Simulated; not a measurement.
Given:

```xyz
5
Lattice="3.9737 0.0000 0.0000 0.0000 3.9737 0.0000 0.0000 0.0000 3.9550" Properties=species:S:1:pos:R:3 pbc="T T T"
Ba     1.9868     1.9868     1.9775
Ti     0.0000     0.0000     0.0000
O      1.9868     0.0000     0.0000
O      0.0000     1.9868     0.0000
O      0.0000     0.0000     1.9775
```

The numbers are results of PBEsol with spin-orbit coupling, rigid bands (plane waves, PAW), not measurements. Condition of this run: uniaxial stress zz = 1 GPa (compression positive) (the target of the relaxation). Geometry: cell and atoms relaxed with PBEsol, then loaded as said.

Predict the electron conductivity mass (n e² τ/σ) at 300 K, by direction if it differs.

0.66 (x), 0.66 (y), 0.76 (z) mₑ.

Predict the hole conductivity mass (n e² τ/σ) at 300 K, by direction if it differs.

1.99 (x), 1.99 (y), 1.64 (z) mₑ.

And the band gap?

1.80 eV at this level; semilocal functionals usually fall short of the measured gap.

Rigid bands, one relaxation time for all states, no polarons.

BaTiO3 under load (space group P4/mmm) is not the form stable at room temperature and pressure; it is a metastable, high-pressure, high- or low-temperature or hypothetical form.
